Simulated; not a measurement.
Effect of tensor shear ε_xy = +0.29 % on W

Start from W in the bcc (W type) structure (space group Im-3m, No. 229; a = 3.184 Å; relaxed with 0.1 eV smearing). Axes: x, y, z lie along the cube axes.

It is then changed as follows: a pure shear with ε_xy = ε_yx = 0.0029, atoms relaxed at fixed cell.

The values are results of PBE (PAW; 420 eV plane waves; no spin-orbit coupling), not measurements. Γ-centred 29×29×29 mesh, Fermi–Dirac width 0.1 eV.

| quantity | base | changed | shift |
|---|---|---|---|
| shortest interatomic distance | 2.757 Å | 2.752 Å | -0.005 Å |
| energy relative to the base (free energy F) | 0 meV/atom | +0.2 meV/atom | +0.2 meV/atom |
| band gap | zero | zero | – |
| stress (xx, yy, zz, yz, xz, xy; compression positive) | – | (0.0, 0.0, 0.0, 0.0, 0.0, -0.8) GPa | – |

The cells carry an imposed strain or load. No phonon test of stability was made. The final runs are not spin-polarised.
